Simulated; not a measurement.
We consider ErPt3 (Pm-3m, No. 221), described by LDA (PAW).

Settings: plane-wave cutoff 520 eV, 14×14×14 k mesh, Fermi–Dirac smearing 0.05 eV, spin-polarised with parallel moments, scalar-relativistic PAW data made under PBE.

Cell (relaxed at this level):

```yaml
crystal:
  lattice:
    - [4.01324, 0.00000, 0.00000]
    - [0.00000, 4.01324, 0.00000]
    - [0.00000, 0.00000, 4.01324]
  atoms:
    - { symbol: Er, position: [0.00000, 0.00000, 0.00000] }
    - { symbol: Pt, position: [0.00000, 0.50000, 0.50000] }
    - { symbol: Pt, position: [0.50000, 0.00000, 0.50000] }
    - { symbol: Pt, position: [0.50000, 0.50000, 0.00000] }
```

**Question.** Predict the bulk modulus.

**Answer.** 
- bulk modulus = 213 GPa

The run finds no gap.

Note: the magnetic order was assumed, not searched for or taken from measurement; the bulk modulus is −V dP/dV from two relaxed cells at ±2 % in volume; the 4f shell is treated without U or exact exchange, so its levels and filling can be wrong.

The run started spin-polarised and ended ferromagnetic, with 3.03 μB per cell.

Spin–orbit coupling is not included.
